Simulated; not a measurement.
Stackings of GaP, each relaxed in full; most need not occur in nature. Hexagonality is the share of layers with hexagonal neighbours. Left out are stackings that lost their coordination; one stacking stands for each hexagonality.

Values marked by level come from PBE (plane waves to 420 eV, PAW); HSE06 (plane waves to 420 eV, PAW). Geometries and values that name no level are of the first. Scalar-relativistic, without spin–orbit coupling; PBE gaps are too small against experiment. HSE06 ran on meshes of its own (6×6×3, 6×6×2, 6×6×6); its edges and gaps are taken over the mesh and over extra points off it, mostly where PBE has its edges.

```tsv
polytype (h, c layers)	hexagonality (%)	energy over the cubic stacking (meV/atom)
3C (c)	0	0.0
21R (hccchcc)	28.60	withheld
6H (hcchcc)	33.30	2.7
10H (hccchchhcc)	40.00	3.4
9H (hcccchhhc)	44.40	3.9
12R (hcch)	50.00	4.4
7H (hccchhh)	57.10	5.2
10H (hcchhhchhc)	60.00	5.3
9R (hch)	66.70	5.9
8H (hchhhhhc)	75.00	6.8
2H (hh)	100.0	9.4
```

Problem. Fit y = a + b x to the rows shown by least squares, with x the second column and y the third, and predict the withheld row.

Solution. The fit gives a = -0.26 and b = 0.0943, with a root-mean-square miss of 0.14 on the rows shown. At x = 28.60 it predicts 2.4; the run gives 2.3, a miss of +0.1.
